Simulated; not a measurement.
# Response to strain in KNbO3

The reference is KNbO3 in the cubic perovskite structure (space group Pm-3m, No. 221; a = 4.0264 Å). Axes: x, y, z lie along the cube axes.

Strains are applied to the cell and any free atomic positions relax.

Levels (PAW): PBE (420 eV, scalar-relativistic without spin-orbit coupling); PBEsol (420 eV, no SOC).

The base cell above is that of PBE; each level relaxes its own structures.

| case | band gap, PBE | band gap, PBEsol |
|---|---|---|
| isotropic strain +1.32 % | 1.45 eV | [?] |
| uniaxial strain ε_xx = −3.62 % | 1.55 eV | 1.55 eV |
| uniaxial strain ε_zz = −0.45 % | 1.53 eV | [?] |

What belongs in the blanks?


- isotropic strain +1.32 %, band gap, PBEsol: 1.45 eV
- uniaxial strain ε_zz = −0.45 %, band gap, PBEsol: 1.53 eV

The two levels differ by at most about 0.01 eV. They put the cases in the same order.

Stability against distortions was not tested. Many cubic perovskites are stable only at high temperature; tilts and polar distortions were not tested. This is not the structure that KNbO3 has at room temperature and ambient pressure.
